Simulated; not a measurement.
Bader charge (e) of the atoms of the slab's upper half, from the top down, for a constructed model of the (0001) surface of hcp Mg, a pseudomorphic layer of Mo in the host's stacking (bottom of the slab: a bare face, its two planes held).

These are PBE (plane waves to 420 eV, PAW) values and carry that method's errors.

Set-up: 7 atoms, 15.4 Å thick at the start; mesh 13x13x1; 0.1 eV smearing; dipole correction on; 2 atoms held, the rest relaxed; start symmetry kept, larger cells not searched; no spin, no spin-orbit, no U. It is one candidate, not shown to be the stable structure of the face.

The atoms and their depths (Å) are Mo7 0.00, Mg6 2.19, Mg5 4.85, Mg4 7.47. Give the Bader charge (e) of each.

Mo7 -1.03, Mg6 1.21, Mg5 -0.15, Mg4 -0.05.
